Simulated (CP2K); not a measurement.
# Short convergence ladders for As (R-3m, 2 atoms in the cell)

```xyz
2
Lattice="4.1534 0.0000 0.0000 2.4344 3.3652 0.0000 2.4344 1.2435 3.1270" Properties=species:S:1:pos:R:3 pbc="T T T"
As     2.0480     1.0462     0.7098
As     6.9742     3.5625     2.4172
```

Base method: PBE, GPW, DZVP-MOLOPT-SR-GTH basis, GTH-PBE potentials (GTH_POTENTIALS) (CP2K).

Base settings: CUTOFF = 400 Ry; REL_CUTOFF = 50 Ry; SMEAR/METHOD = FERMI_DIRAC; ELECTRONIC_TEMPERATURE = 1160.45 K; KPOINTS/SCHEME = MONKHORST-PACK 5 5 5; XC_FUNCTIONAL = PBE; As/BASIS_SET = DZVP-MOLOPT-SR-GTH-q5; As/POTENTIAL = GTH-PBE-q5; METHOD = GPW; EPS_DEFAULT = 1e-10.

**Zone-centre phonons against the mesh**

In this ladder: EPS_SCF = 1e-08; EXTRAPOLATION = USE_GUESS; DX = 0.01 bohr. Moved along: GAMMA_CENTERED.

Frequencies are those of the unrelaxed cell, without the LO-TO term of polar crystals.

Only quantities that move along the ladder and can be compared are tabulated.

| KPOINTS/SCHEME | highest zone-centre frequency (cm⁻¹) |
|---|---|
| MONKHORST-PACK 3 3 3 | 245.4 |
| MONKHORST-PACK 4 4 4 | 250.8 |
| MONKHORST-PACK 7 7 7 | 257.4 |
| MONKHORST-PACK 8 8 8 | 255.2 |
| MONKHORST-PACK 12 12 12 | 254.3 |
| MONKHORST-PACK 15 15 15 | 252.7 |

Coarsest KPOINTS/SCHEME that holds the highest zone-centre frequency within 1 cm⁻¹: not settled: the last two steps still differ by 1.7 cm⁻¹, over half the tolerance, so the ladder does not show it.

**Zone-centre phonons against the SCF threshold**

In this ladder: EXTRAPOLATION = USE_GUESS; DX = 0.01 bohr.

The mesh stays at the base's, so the ladder's end is converged at best in this setting alone.

Frequencies are those of the unrelaxed cell, without the LO-TO term of polar crystals.

Only quantities that move along the ladder and can be compared are tabulated.

| EPS_SCF | highest zone-centre frequency (cm⁻¹) |
|---|---|
| 0.001 | 241.9 |
| 1e-05 | 251.0 |
| 1e-07 | 251.0 |
| 1e-09 | 251.0 |
| 1e-11 | 251.0 |

Coarsest EPS_SCF that holds the highest zone-centre frequency within 5 cm⁻¹ of the last step, with all finer ones: 1e-05; the step before is off by 9.0 cm⁻¹.

**The size of a vacancy's supercell**

On As (R-3m, 4 atoms in the cell), and larger cells.

Steps: 2 x 1 x 1 supercell, one As atom taken out, nothing relaxed; 2 x 2 x 1 supercell, one As atom taken out, nothing relaxed; and so on, with the mesh thinned in proportion.

Only quantities that move along the ladder and can be compared are tabulated.

| atoms | unrelaxed vacancy energy (eV) |
|---|---|
| 4 | 1.837 |
| 8 | 1.699 |
| 16 | 1.733 |
| 24 | 1.731 |

Smallest size that holds the unrelaxed vacancy energy within 0.02 eV of the last step, with all finer ones: 16; the step before is off by 0.032 eV. The last step, from 2 x 2 x 2 to 3 x 2 x 2, lengthens one axis only and leaves the nearest copies of the vacancy as close as before, so this agreement does not show that the energy has converged with size.

On the base run: the starting cell has typed, rounded lattice constants, without a prior relaxation at this level. Its lattice was rescaled by up to half a per cent. Values carry the incompleteness of an atom-centred basis. Without a gap this mesh is coarse (it stands for a supercell whose shortest vector is 19 Å).
